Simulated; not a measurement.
A 32-atom cell of In on the Cu site in fcc Cu, charge 0, off equilibrium (a step of a relaxation). Level of theory: PBE, PAW (plane waves to 420 eV). 6×6×6 shifted k-points, no spin polarisation. The relaxation began from host sites. No random moves were made, so the site's symmetry is held.

```
32
Lattice="7.257 0.000 0.000 0.000 7.257 0.000 0.000 0.000 7.257" Properties=species:S:1:pos:R:3 pbc="T T T"
In     0.000     0.000     0.000
Cu     0.000     1.839     1.839
Cu     1.839     0.000     1.839
Cu     1.839     1.839     0.000
Cu     0.000     0.000     3.628
Cu     0.000     1.839     5.418
Cu     1.839     0.000     5.418
Cu     1.820     1.820     3.628
Cu     0.000     3.628     0.000
Cu     0.000     5.418     1.839
Cu     1.820     3.628     1.820
Cu     1.839     5.418     0.000
Cu     0.000     3.628     3.628
Cu     0.000     5.418     5.418
Cu     1.820     3.628     5.437
Cu     1.820     5.437     3.628
Cu     3.628     0.000     0.000
Cu     3.628     1.820     1.820
Cu     5.418     0.000     1.839
Cu     5.418     1.839     0.000
Cu     3.628     0.000     3.628
Cu     3.628     1.820     5.437
Cu     5.418     0.000     5.418
Cu     5.437     1.820     3.628
Cu     3.628     3.628     0.000
Cu     3.628     5.437     1.820
Cu     5.437     3.628     1.820
Cu     5.418     5.418     0.000
Cu     3.628     3.628     3.628
Cu     3.628     5.437     5.437
Cu     5.437     3.628     5.437
Cu     5.437     5.437     3.628
```

Q: Which atoms (counted from 1) feel the largest forces, and how much energy is released from this step to the end of the relaxation?

A: 
| atom | Fx | Fy | Fz | size (eV/Å) |
|---|---|---|---|---|
| Cu2 | 0.00 | 0.29 | 0.29 | 0.41 |
| Cu3 | 0.29 | 0.00 | 0.29 | 0.41 |
| Cu4 | 0.29 | 0.29 | 0.00 | 0.41 |
| Cu6 | 0.00 | 0.29 | -0.29 | 0.41 |
| Cu7 | 0.29 | 0.00 | -0.29 | 0.41 |
| Cu14 | 0.00 | -0.29 | -0.29 | 0.41 |
| Cu12 | 0.29 | -0.29 | 0.00 | 0.41 |
| Cu10 | 0.00 | -0.29 | 0.29 | 0.41 |
| Cu28 | -0.29 | -0.29 | 0.00 | 0.41 |
| Cu23 | -0.29 | 0.00 | -0.29 | 0.41 |
| Cu19 | -0.29 | 0.00 | 0.29 | 0.41 |
| Cu20 | -0.29 | 0.29 | 0.00 | 0.41 |
From this step on, relaxation lowers the energy by 0.10 eV (0.35 eV counted from the host sites).
